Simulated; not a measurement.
Start of a relaxation of Mg-slab on GaN-ML (a run towards one local minimum of the spacing) (with Ga/N of the lower layer towards Mg of the upper; GaN-ML a predicted or substrate-bound sheet, here free; layers strained to one cell):

```yaml
crystal:
  lattice:
    - [3.20705, 0.00000, 0.00000]
    - [-1.60352, 2.77738, 0.00000]
    - [0.00000, 0.00000, 28.78000]
  atoms:
    - { symbol: Ga, position: [0.33333, 0.66667, 0.31272] }
    - { symbol: N, position: [0.66666, 0.33333, 0.31272] }
    - { symbol: Mg, position: [0.66666, 0.33333, 0.42043] }
    - { symbol: Mg, position: [0.00000, 0.00000, 0.50938] }
    - { symbol: Mg, position: [0.66666, 0.33333, 0.59833] }
    - { symbol: Mg, position: [0.00000, 0.00000, 0.68728] }
```

Method: PBE (plane waves to 420 eV, PAW). Scalar-relativistic, without spin–orbit coupling. Its k-point mesh 15×15×1, Fermi–Dirac width 0.05 eV. A dipole correction is on.

No dispersion term is included. Held fixed: the whole cell; x and y of atoms 5, 6 are held; free forces relaxed under 0.012 eV/Å.

### Question
What does it relax into, and how much energy is released?

### Answer
The energy falls by 0.053 eV, and the end has space group P3m1, which the start had and the run cannot lower; the largest move of an atom within the cell is 0.323 Å (Ga1).

```yaml
crystal:
  lattice:
    - [3.20705, 0.00000, 0.00000]
    - [-1.60352, 2.77738, 0.00000]
    - [0.00000, 0.00000, 28.78000]
  atoms:
    - { symbol: Ga, position: [0.33333, 0.66667, 0.32394] }
    - { symbol: N, position: [0.66667, 0.33333, 0.32138] }
    - { symbol: Mg, position: [0.66667, 0.33333, 0.41256] }
    - { symbol: Mg, position: [0.00000, 0.00000, 0.50370] }
    - { symbol: Mg, position: [0.66667, 0.33333, 0.59381] }
    - { symbol: Mg, position: [0.00000, 0.00000, 0.68548] }
```
